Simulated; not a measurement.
MoS2: carrier doping

The reference is MoS2 (space group R3m, No. 160; layered, stacked along the Cartesian z axis).

Space group R3m, hexagonal axes (No. 160); a = 3.153 Å, b = 3.153 Å, c = 17.994 Å, α = 90.00°, β = 90.00°, γ = 120.00°

| atom | site | symmetry | x | y | z |
|---|---|---|---|---|---|
| Mo | 3a | 3m | 0.0000 | 0.0000 | 0.0000 |
| S | 3a | 3m | 0.0000 | 0.0000 | 0.2465 |
| S | 3a | 3m | 0.0000 | 0.0000 | 0.4202 |
(The calculation used a cell of 3 atoms; values per cell refer to that cell.)

Carriers are added at fixed cell with a uniform background, and the atoms are relaxed; the gap of a doped cell is the separation between its valence and conduction bands; the Fermi–Dirac width is that of 300 K.

Levels (PAW, earlier PAW set): PBE-D3(BJ) (420 eV, without spin-orbit coupling); r2SCAN+rVV10 (500 eV, spin-orbit coupling left out).

The base cell above is that of PBE-D3(BJ); each level relaxes its own structures.

| case | shift of the gap caused by the change, PBE-D3(BJ) | shift of the gap caused by the change, r2SCAN+rVV10 |
|---|---|---|
| electrons 2.0×10^21 cm⁻³ | -0.02 eV | -0.01 eV |
| electrons 3.0×10^21 cm⁻³ | -0.02 eV | -0.01 eV |
| electrons 5.0×10^21 cm⁻³ | -0.04 eV | -0.03 eV |
| electrons 7.0×10^21 cm⁻³ | -0.05 eV | -0.04 eV |
| holes 2.0×10^21 cm⁻³ | +0.03 eV | -0.04 eV |
| holes 3.0×10^21 cm⁻³ | +0.04 eV | -0.06 eV |
| holes 5.0×10^21 cm⁻³ | +0.05 eV | -0.08 eV |
| holes 7.0×10^21 cm⁻³ | +0.05 eV | -0.09 eV |

The two levels differ by at most about 0.14 eV. They disagree on the sign for holes: the gap widens in PBE-D3(BJ) and narrows in r2SCAN+rVV10. For electrons both give a narrowing.

Carriers are added with a uniform compensating background; total energy and stress of such cells depend on the potential's zero and are not compared; many-body gap narrowing is missing at this level. Stability against distortions was not tested.
